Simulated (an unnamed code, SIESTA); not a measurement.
An unnamed-code input for a self-consistent single point of BeTe (P6_3mc, 4 atoms in the cell) (DFT, PBEsol, plane waves, PAW files made with PBE):

Unnamed-code input:
```yaml
crystal:
  lattice:
    - [3.916707, 0.000000, 0.000000]
    - [-1.958354, 3.391968, 0.000000]
    - [0.000000, 0.000000, 6.455035]
  atoms:
    - { symbol: Be, position: [0.666667, 0.333333, 0.500430] }
    - { symbol: Be, position: [0.333333, 0.666667, 0.000430] }
    - { symbol: Te, position: [0.666667, 0.333333, 0.874570] }
    - { symbol: Te, position: [0.333333, 0.666667, 0.374570] }
kpoints:
  mp_grid: { grid: [10, 10, 5] }
hamiltonian:
  xc: pbesol
  pseudopotentials: { paw: { folder: ./paw }, kind: paw }
scf:
  occupations: { method: fixed }
output:
  forces: true
  eigenvalues: true
  stress: true
```

### Question
Give the SIESTA input for the same structure, mesh, smearing and functional.

### Answer
One input that does it (others would too):

```
# files in the folder: Be.psml Te.psml (PseudoDojo PBEsol standard)
SystemName  BeTe
SystemLabel BeTe

NumberOfAtoms                4
NumberOfSpecies              2
%block ChemicalSpeciesLabel
  1 4 Be
  2 52 Te
%endblock ChemicalSpeciesLabel
LatticeConstant              1.0 Bohr
%block LatticeVectors
     7.401503540    0.000000000    0.000000000
    -3.700752715    6.409890543    0.000000000
     0.000000000    0.000000000   12.198248275
%endblock LatticeVectors
AtomicCoordinatesFormat      Fractional
%block AtomicCoordinatesAndAtomicSpecies
     0.666667000    0.333333000    0.500430000  1
     0.333333000    0.666667000    0.000430000  1
     0.666667000    0.333333000    0.874570000  2
     0.333333000    0.666667000    0.374570000  2
%endblock AtomicCoordinatesAndAtomicSpecies

XC.functional                GGA
XC.authors                   PBEsol
PAO.BasisSize                TZP
PAO.EnergyShift              0.005 Ry
PAO.Polarization.NonPerturbative true
MeshCutoff                   350 Ry
%block kgrid.MonkhorstPack
   10   0   0  0.0
    0  10   0  0.0
    0   0   5  0.0
%endblock kgrid.MonkhorstPack
OccupationFunction           FD
ElectronicTemperature        10 K

MaxSCFIterations             150
SCF.Mixer.Method             Broyden
SCF.Mixer.Weight             0.1
SCF.Mixer.History            8
SCF.DM.Tolerance             1.0E-05
Diag.ParallelOverK           true
WriteForces                  true
```

Basis settings and potentials, where a program has them, do not carry over. This input uses DFT, GGA PBEsol, numerical atomic orbitals TZP, PseudoDojo PBEsol standard norm-conserving potentials (rewritten from UPF to PSML).

The starting cell comes from a database of computed structures (which also holds hypothetical and non-ambient phases and stackings), without a prior relaxation at this level. For this run, on top of that: lattice scaled by 0.98.
